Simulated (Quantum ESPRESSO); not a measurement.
## Worked example: self-consistent single point of La₂Ti₃O₉ (I23, 28 atoms in the cell) in Quantum ESPRESSO

Computed with PBEsol, PseudoDojo standard norm-conserving (PBESOL) pseudopotentials (plane waves; Quantum ESPRESSO).

This input was run:

```fortran
&control
 calculation = 'scf'
 prefix = 'La2Ti3O9'
 outdir = './out'
 pseudo_dir = './'
 tprnfor = .true.
 tstress = .true.
/
&system
 ibrav = 3
 celldm(1) = 17.1601607418
 nat = 28
 ntyp = 3
 ecutwfc = 110
 occupations = 'fixed'
 nbnd = 116
/
&electrons
 conv_thr = 1.0d-10
 mixing_beta = 0.3
/
ATOMIC_SPECIES
La   138.9055  La.upf
Ti    47.8670  Ti.upf
O     15.9990  O.upf
ATOMIC_POSITIONS crystal
La    0.5965600000    0.0000000000    0.0000000000
La   -0.5965600000    0.5965600000   -0.5965600000
La    0.0000000000    0.4034400000    0.0000000000
La    0.0000000000    0.0000000000    0.5965600000
Ti    0.3446100000    0.5000000000   -0.1553900000
Ti   -0.3446100000    0.5000000000    0.1553900000
Ti   -0.5000000000    0.8446100000   -0.3446100000
Ti    0.5000000000    0.1553900000    0.3446100000
Ti    0.1553900000    0.3446100000    0.5000000000
Ti   -0.1553900000    0.6553900000   -0.5000000000
O     0.3918000000    0.3477200000   -0.3136200000
O    -0.3918000000    0.7054200000    0.2604800000
O    -0.0341000000    0.2945800000    0.3136200000
O     0.0341000000    0.6522800000   -0.2604800000
O    -0.7054200000    0.7395200000   -0.3918000000
O     0.6522800000    0.3136200000    0.3918000000
O     0.3477200000    0.2604800000    0.0341000000
O    -0.2945800000    0.6863800000   -0.0341000000
O     0.3136200000    0.0341000000    0.7054200000
O    -0.2604800000    0.9659000000   -0.6522800000
O    -0.3136200000    0.6082000000   -0.3477200000
O     0.2604800000    0.3918000000    0.2945800000
O     0.3585400000    0.0000000000    0.3585400000
O     0.6414600000    0.0000000000    0.6414600000
O     0.0000000000    0.3585400000   -0.3585400000
O     0.0000000000    0.6414600000   -0.6414600000
O    -0.3585400000    0.3585400000    0.0000000000
O    -0.6414600000    0.6414600000    0.0000000000
K_POINTS automatic
2 2 2  0 0 0
```

Output (repeated stretches shortened):

```
     G-vector sticks info
     --------------------
     sticks:   dense  smooth     PW     G-vecs:    dense   smooth      PW
     Sum        7277    7277   1949               393273   393273   54629

     bravais-lattice index     =            3
     lattice parameter (alat)  =      17.1602  a.u.
     unit-cell volume          =    2526.5858 (a.u.)^3
     number of atoms/cell      =           28
     number of atomic types    =            3
     number of electrons       =       224.00
     number of Kohn-Sham states=          116
     kinetic-energy cutoff     =     110.0000  Ry
     charge density cutoff     =     440.0000  Ry
     scf convergence threshold =      1.0E-10
     mixing beta               =       0.3000
     number of iterations used =            8  plain     mixing
     Exchange-correlation= PBESOL
                           (   1   4  10   8   0   0   0)

     crystal axes: (cart. coord. in units of alat)
               a(1) = (   0.500000   0.500000   0.500000 )
               a(2) = (  -0.500000   0.500000   0.500000 )
               a(3) = (  -0.500000  -0.500000   0.500000 )

     reciprocal axes: (cart. coord. in units 2 pi/alat)
               b(1) = (  1.000000  0.000000  1.000000 )
               b(2) = ( -1.000000  1.000000  0.000000 )
               b(3) = (  0.000000 -1.000000  1.000000 )

     ./La.upf
     Pseudo is Norm-conserving + core correction, Zval = 11.0
     Using radial grid of 1812 points,  8 beta functions with:

     ./Ti.upf
     Pseudo is Norm-conserving + core correction, Zval = 12.0
     Using radial grid of 1586 points,  6 beta functions with:

     ./O.upf
     Pseudo is Norm-conserving + core correction, Zval =  6.0
     Using radial grid of  936 points,  5 beta functions with:

     atomic species   valence    mass     pseudopotential
     La               11.00   138.90550     La( 1.00)
     Ti               12.00    47.86700     Ti( 1.00)
   [... lines left out ...]
         3        La     tau(   3) = (  -0.2017200   0.2017200   0.2017200  )
         4        La     tau(   4) = (  -0.2982800  -0.2982800   0.2982800  )
         5        Ti     tau(   5) = (   0.0000000   0.5000000   0.3446100  )
         6        Ti     tau(   6) = (  -0.5000000  -0.0000000   0.1553900  )
   [... 17 lines left out ...]
        24        O      tau(  24) = (   0.0000000   0.0000000   0.6414600  )
        25        O      tau(  25) = (   0.0000000   0.3585400   0.0000000  )
        26        O      tau(  26) = (   0.0000000   0.6414600   0.0000000  )
        27        O      tau(  27) = (  -0.3585400   0.0000000   0.0000000  )
        28        O      tau(  28) = (  -0.6414600   0.0000000   0.0000000  )

     number of k points=     3
                       cart. coord. in units 2pi/alat
        k(    1) = (   0.0000000   0.0000000   0.0000000), wk =   0.2500000
        k(    2) = (   0.0000000   0.5000000  -0.5000000), wk =   1.5000000
        k(    3) = (   0.0000000   0.0000000  -1.0000000), wk =   0.2500000

     Dense  grid:   393273 G-vectors     FFT dimensions: ( 100, 100, 100)

     Initial potential from superposition of free atoms

     starting charge     223.9585, renormalised to     224.0000
     Self-consistent Calculation

     iteration #  1     ecut=   110.00 Ry     beta= 0.30
     Davidson diagonalization with overlap
     ethr =  1.00E-02,  avg # of iterations =  2.0

     total energy              =   -1587.64981314 Ry
     estimated scf accuracy    <      10.71548200 Ry

     iteration #  2     ecut=   110.00 Ry     beta= 0.30
     Davidson diagonalization with overlap
     ethr =  4.78E-03,  avg # of iterations =  2.0

     total energy              =   -1589.10540573 Ry
     estimated scf accuracy    <       0.69341984 Ry

     iteration #  3     ecut=   110.00 Ry     beta= 0.30
     Davidson diagonalization with overlap
     ethr =  3.10E-04,  avg # of iterations =  6.7

     total energy              =   -1589.71320981 Ry
     estimated scf accuracy    <       2.54278477 Ry

   [... 24 blocks of this kind left out ...]

     iteration # 28     ecut=   110.00 Ry     beta= 0.30
     Davidson diagonalization with overlap
     ethr =  1.43E-13,  avg # of iterations =  5.0

     total energy              =   -1589.77517367 Ry
     estimated scf accuracy    <          3.3E-10 Ry

     iteration # 29     ecut=   110.00 Ry     beta= 0.30
     Davidson diagonalization with overlap
     ethr =  1.43E-13,  avg # of iterations =  5.0
     End of self-consistent calculation

          k = 0.0000 0.0000 0.0000 ( 49277 PWs)   bands (ev):

   -47.3947 -47.3845 -47.3845 -47.3518 -47.3518 -47.3518 -24.0338 -24.0338
   -23.9923 -23.8365 -23.8365 -23.8365 -23.8210 -23.8210 -23.8210 -23.7895
   -23.7895 -23.7895 -23.7069 -23.7069 -23.7069 -23.6532 -23.6532 -23.6532
   -21.7229 -21.6875 -21.6875 -21.6875  -8.8690  -8.8690  -8.8690  -8.7195
    -8.2168  -8.2168  -8.2168  -8.0325  -8.0325  -7.5911  -7.5911  -7.5911
    -7.4680  -7.4680  -7.3722  -7.3722  -7.3722  -7.3173  -5.5726  -5.5726
    -5.5321  -5.5321  -5.5321  -5.1725  -4.6445  -4.6445  -4.6445  -4.0830
    -4.0830  -4.0830   4.3485   4.3485   4.3485   4.5826   4.5989   4.5989
     4.6365   4.6365   4.6365   4.7323   4.7323   4.7323   5.2048   5.2048
     5.2048   5.4025   5.4025   5.4025   5.4274   5.4274   5.6400   5.7138
     5.7138   5.7138   5.9400   5.9400   6.5205   6.5205   6.5205   6.6618
     6.6618   6.6686   6.6686   6.6686   7.2172   7.2172   7.2172   7.3122
     7.3122   7.3122   7.5714   7.5714   7.5714   7.5896   7.6868   7.8390
     7.8390   7.8390   7.9719   7.9719   7.9719   8.3742   8.3742   8.3742
    10.4705  11.5989  11.7738  11.7739

          k = 0.0000 0.5000-0.5000 ( 49148 PWs)   bands (ev):

   -47.3915 -47.3882 -47.3847 -47.3518 -47.3514 -47.3514 -24.0401 -24.0315
   -24.0113 -23.8604 -23.8521 -23.8262 -23.8207 -23.8014 -23.7914 -23.7839
   -23.7500 -23.7380 -23.7357 -23.7346 -23.7055 -23.6728 -23.6728 -23.6532
   -21.7047 -21.7004 -21.6912 -21.6880  -8.9361  -8.9160  -8.8156  -8.5532
    -8.4275  -8.2136  -8.0346  -8.0073  -7.9212  -7.8460  -7.8086  -7.6921
    -7.4244  -7.4106  -7.3948  -7.3795  -7.3323  -7.2567  -5.5449  -5.4896
    -5.4054  -5.1913  -5.1749  -4.9678  -4.7319  -4.7314  -4.6807  -4.6477
    -4.2665  -4.2166   4.1280   4.1549   4.2898   4.3950   4.6102   4.7354
     4.7418   4.8650   4.9333   4.9614   5.0608   5.0842   5.1702   5.1760
     5.3101   5.3689   5.3750   5.4354   5.4845   5.5399   5.7290   5.8284
     5.8311   5.8476   6.1032   6.1563   6.1784   6.2909   6.4467   6.5794
     6.6249   6.7074   6.7147   6.7368   6.9335   7.0176   7.0798   7.2165
   [... lines left out ...]
     highest occupied, lowest unoccupied level (ev):     8.3742   10.4705
!    total energy              =   -1589.77517367 Ry
   [... lines left out ...]

     convergence has been achieved in  29 iterations

     Forces acting on atoms (cartesian axes, Ry/au):

     atom    1 type  1   force =     0.00127104    0.00127104    0.00127104
     atom    2 type  1   force =    -0.00127104    0.00127104   -0.00127104
     atom    3 type  1   force =     0.00127104   -0.00127104   -0.00127104
     atom    4 type  1   force =    -0.00127104   -0.00127104    0.00127104
     atom    5 type  2   force =     0.00000000    0.00000000    0.00101514
     atom    6 type  2   force =     0.00000000    0.00000000   -0.00101514
   [... 17 lines left out ...]
     atom   24 type  3   force =     0.00000000    0.00000000   -0.00728543
     atom   25 type  3   force =     0.00000000    0.00728543    0.00000000
     atom   26 type  3   force =     0.00000000   -0.00728543    0.00000000
     atom   27 type  3   force =    -0.00728543   -0.00000000    0.00000000
     atom   28 type  3   force =     0.00728543    0.00000000    0.00000000

     Total force =     0.023882     Total SCF correction =     0.000007

          total   stress  (Ry/bohr**3)                   (kbar)     P=      -24.06
  -0.00016353  -0.00000000   0.00000000          -24.06       -0.00        0.00
  -0.00000000  -0.00016353  -0.00000000           -0.00      -24.06       -0.00
   0.00000000  -0.00000000  -0.00016353            0.00       -0.00      -24.06

   JOB DONE.
```

The run converged in 29 iterations.

The starting cell comes from a database of computed structures (which also holds hypothetical and non-ambient phases and stackings), without a prior relaxation at this level. Its lattice was rescaled by a random factor within 2.5 % of one.

Cost on one core of a shared machine: roughly 30 min.
